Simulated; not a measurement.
Candidate structures of SrZrO₃, relaxed level by level: SrZrO3 (Cmcm, No. 63, 20 atoms in the cell; start mp-3626; a measured phase of this formula has another space group); SrZrO3 (Imma, No. 74, 10 atoms in the cell; start mp-1080575; a measured phase of this formula has another space group); SrZrO3 (P4mm, No. 99, 5 atoms in the cell; start mp-1068742; a measured phase of this formula has another space group); cubic perovskite SrZrO3 (cubic high-temperature phase). Levels: LDA (PAW), PBEsol (PAW).

Task: Which structure has the lowest energy at each level, and how far above it lie the others?

Result: Lowest: LDA, SrZrO3 (Imma, No. 74, 10 atoms in the cell; start mp-1080575; a measured phase of this formula has another space group) (within 10 meV/atom of SrZrO3 (Cmcm, No. 63, 20 atoms in the cell; start mp-3626; a measured phase of this formula has another space group), too close to call); PBEsol, SrZrO3 (Imma, No. 74, 10 atoms in the cell; start mp-1080575; a measured phase of this formula has another space group) (within 10 meV/atom of SrZrO3 (Cmcm, No. 63, 20 atoms in the cell; start mp-3626; a measured phase of this formula has another space group), too close to call). Energies above the lowest of these candidates, meV/atom:

```tsv
structure	LDA	PBEsol
SrZrO3 (Imma, No. 74, 10 atoms in the cell; start mp-1080575; a measured phase of this formula has another space group)	0	0
SrZrO3 (Cmcm, No. 63, 20 atoms in the cell; start mp-3626; a measured phase of this formula has another space group)	3	3
SrZrO3 (P4mm, No. 99, 5 atoms in the cell; start mp-1068742; a measured phase of this formula has another space group)	54	46
cubic perovskite SrZrO3 (cubic high-temperature phase)	62	52
```

Static-lattice energies; unlike cells have unlike k meshes, which leaves some meV/atom of uncertainty, and other structures than these can lie lower.

Note: the relaxation could not lower the start's symmetry, so the cell can be a saddle point above a distorted one.

A start named mp-… is a Materials Project structure, which need not be a measured phase.
